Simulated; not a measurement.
Consider the following.

```yaml
crystal:
  lattice:
    - [4.54647, 0.04348, -0.01223]
    - [0.04348, 4.50752, -0.06567]
    - [-0.00859, -0.04611, 3.12384]
  atoms:
    - { symbol: Ir, position: [0.00000, 0.00000, 0.00000] }
    - { symbol: Ir, position: [0.50000, 0.50000, 0.50000] }
    - { symbol: O, position: [0.30753, 0.30573, 0.99368] }
    - { symbol: O, position: [0.80809, 0.19363, 0.50458] }
    - { symbol: O, position: [0.19191, 0.80637, 0.49542] }
    - { symbol: O, position: [0.69247, 0.69427, 0.00632] }
```

No spin polarisation.

Level of theory: PBE (PAW, spin-orbit coupling left out). Settings: 10×10×15 k-points, 0.05 eV Fermi–Dirac smearing.

### Question
What pressure (mean of the normal stresses, compression positive) does the calculation give?

### Answer
6.5 GPa.

### Question
What is the computed band gap?

### Answer
Zero.

The cells carry an imposed strain or load. Whether these cells are dynamically stable was not tested. No Hubbard U is applied, and correlation can decide whether such a compound is a metal. All final runs are without spin polarisation. The cell was made from IrO$_{2}$ in the rutile structure (space group P4_2/mnm, No. 136) by this change: strain tensor (xx, yy, zz, yz, xz, xy) = (+0.38, −0.48, −1.76, −1.45, −0.27, +0.96) %.
